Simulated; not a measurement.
# Band gap of ZrO2 (P4₂/nmc, No. 137; high-temperature phase) at several levels of theory

No measured value is used here.

```
level (code)           value (eV)  cell (Å³/atom)
---------------------  ----------  --------------
LDA+SOC              [?]           11.16
BLYP                4.06           11.16
PBE-D3(BJ)          4.06           11.29
rVV10               3.99           11.67
r²SCAN+SOC           [?]           11.16
r²SCAN-D4           4.61           11.22
r²SCAN0             6.84           11.16
Hartree–Fock       14.64           11.16
```

**Question.** Fill in the missing entries.

**Answer.** 
- LDA+SOC, value (eV): 3.90 (indirect)
- r²SCAN+SOC, value (eV): 4.56 (indirect)

Computed values are for a static lattice. Spin–orbit coupling is included only where a level's name says +SOC; with heavier elements it mostly lowers gaps and can invert bands.  BLYP: the published cell lies under more than 10 GPa at this level, since BLYP tends to overestimate the volumes of solids. PBE-D3(BJ), rVV10, r²SCAN-D4: the gap is read on the k mesh or supercell of the run alone and can be too large. Values are at the measured cell; PBE-D3(BJ) at the level's own equilibrium cell; rVV10 at the level's own relaxed cell; r²SCAN-D4 at the level's own relaxed cell. Cutoffs and k meshes differ between the levels. The program's density-functional and Hartree–Fock values are scalar-relativistic unless marked +SOC, with PAW data made under PBE.
